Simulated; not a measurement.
A computed series for P6_3/mmc Zr2BSe: response to strain

Consider Zr2BSe (space group P6_3/mmc, No. 194; a = 3.572 Å, c = 12.719 Å; a MAX phase of the Cr2AlC type). Axes: x lies along a and z along c of the hexagonal cell.

Strains are applied to the cell and any free atomic positions relax; under biaxial strain the out-of-plane vector relaxes too.

Levels (PAW): PBE (420 eV, no SOC); PBEsol (420 eV, no spin-orbit coupling).

The base cell above is that of PBE; each level relaxes its own structures.

Notes on the quantities. pressure: mean of the normal stresses, compression positive.

```tsv
case	pressure, PBE	pressure, PBEsol
biaxial strain −4.79 %, plane normal [001], relaxed out of plane	9.5 GPa	9.8 GPa
biaxial strain −1.73 %, plane normal [001], relaxed out of plane	3.2 GPa	…
biaxial strain +2.49 %, plane normal [001], relaxed out of plane	-4.0 GPa	-4.2 GPa
uniaxial strain ε_zz = +2.63 %	-3.3 GPa	…
```

Q: Complete the table.

A: 
- biaxial strain −1.73 %, plane normal [001], relaxed out of plane, pressure, PBEsol: 3.3 GPa
- uniaxial strain ε_zz = +2.63 %, pressure, PBEsol: -3.7 GPa

The two levels differ by a few tenths of a GPa at most. They put the cases in the same order.

Without a gap, meshes like the base's 15×15×4 leave anisotropic stresses uncertain by several tenths of a GPa, and small strain energies with them. Stability against distortions was not tested. All final runs are without spin polarisation.
